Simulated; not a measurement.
Input for Cu-slab alone, frozen as in the stack:

Input:
```yaml
crystal:
  lattice:
    - [2.508819013, 0.0, 0.0]
    - [-1.254409507, 2.172700999, 0.0]
    - [0.0, 0.0, 27.283]
  atoms:
    - { symbol: Cu, position: [0.666666667, 0.333333333, 0.442742437] }
    - { symbol: Cu, position: [0.333333333, 0.666666667, 0.518844567] }
    - { symbol: Cu, position: [0.0, 0.0, 0.59448204] }
    - { symbol: Cu, position: [0.666666667, 0.333333333, 0.67095486] }
  symmetry: { detect: true }
basis:
  ecutwfc: 500
  ecutrho_ratio: 4
  xc_grid: 4
kpoints:
  mp_grid: { grid: [21, 21, 1] }
hamiltonian:
  xc: r2scan
  dispersion: none
  pseudopotentials: { kind: paw }
scf:
  n_extra_bands: 18
  occupations: { method: fermi_dirac, width: 0.05 }
  convergence: { dr2_threshold: 0.000000001 }
output:
  eigenvalues: true
efield:
  axis: 3
  dipole_correction: true
```

All values below come from r2SCAN (plane waves to 500 eV, PAW). Spin–orbit coupling is left out. Its k-point mesh 21×21×1, Fermi–Dirac width 0.05 eV. A dipole correction is on.

**Question.** Write the closing report of this run, without the band table and long remarks, to eight decimals at most.

**Answer.** 
```
SCF converged after 17 iterations
an eigenvalue changed by more than its tolerance at an iteration that met the thresholds in force, so the SCF went on 2 times, its first undamped step at …
Free energy (F): -26523.877577 eV
Harris-Foulkes:  -26523.877577 eV  (|F-HF|=6.40e-10)
Internal energy: -26523.865791 eV  (E = F + TS)
E sigma→0 (E₀):  -26523.871684 eV
Entropy (-TS):   -0.011786 eV (-2.947 meV/atom)
Fermi energy:    1.950728 eV
Dipole field:    D = -0.000185 V/Å  (p = -0.000152 e·Å, saw-weighted, corrected)
Work function:   Φ+ = 4.9264 eV   Φ− = 4.9213 eV
Levels:          The Fermi level and band energies are counted from a zero that moves with the ramp; work functions are not
--- Per-component energies (eV) ---
  E_band       = -2654.637860
  E_kinetic    = 1199.023811
  E_local      = -231658.981227  (includes V_loc(G=0)·N_el)
  E_nonlocal   = 1585.161122
  E_hartree    = 114325.881793
  E_xc         = -333.376471
  E_vxc        = -496.286180  (∫ρ·V_xc dr)
  E_paw        = -6716.124089  (= ΣΔE_a)
  E_vpaw       = -1971.262939  (= ΣTr[D̂ρ^β])
  E_aug_tail   = 0.000611  (compensation charges beyond the density's cutoff)
  E_vtau       = 35.948082  (kinetic-family band-sum trace: ∫τ·v_τ [+ j·A + Jᵃ·Aᵃ] dr)
  E_efield     = 0.000000  (sawtooth field / dipole correction)
  E_vefield    = -0.000035  (∫n·V_field dr)
  E_ewald      = 95075.753091
  E_core_change = -1.204432  (= ΣΔE_core)
  E_smearing   = -0.011786  (= −TS)
  E_closure    = 0.000000  (closes the sum)
  Σ components = -26523.877577   (vs F -26523.877577, Δ=0.00e0)
```

Cost: about 2.3 core-minutes (a rough figure).
